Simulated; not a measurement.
## Response to strain in AlRu

Take AlRu in the CsCl type structure (space group Pm-3m, No. 221; relaxed with 0.1 eV smearing) as the base.

```
CELL_PARAMETERS angstrom
      2.98315     0.00000     0.00000
      0.00000     2.98315     0.00000
      0.00000     0.00000     2.98315
ATOMIC_POSITIONS crystal
  Al 0.50000 0.50000 0.50000
  Ru 0.00000 0.00000 0.00000
```

Cartesian axes are those of the cell as printed.

Strains are applied to the cell and any free atomic positions relax; under biaxial strain the out-of-plane vector relaxes too.

Calculations: Kohn–Sham DFT with the r2SCAN functional, run with PAW and 500 eV plane waves, without spin-orbit coupling.

Candidates:
(a) biaxial strain −2.50 %, plane normal [111], relaxed out of plane
(b) biaxial strain −0.83 %, plane normal [111], relaxed out of plane
(c) biaxial strain −1.67 %, plane normal [111], relaxed out of plane

Notes on the quantities. in-plane stress: mean in-plane stress (compression positive).

Task: Order them by in-plane stress, lowest first.

Result: (b) biaxial strain −0.83 %, plane normal [111], relaxed out of plane (+3.8 GPa), (c) biaxial strain −1.67 %, plane normal [111], relaxed out of plane (+7.8 GPa), (a) biaxial strain −2.50 %, plane normal [111], relaxed out of plane (+12.0 GPa)

Whether these cells are dynamically stable was not tested. The final runs are not spin-polarised.
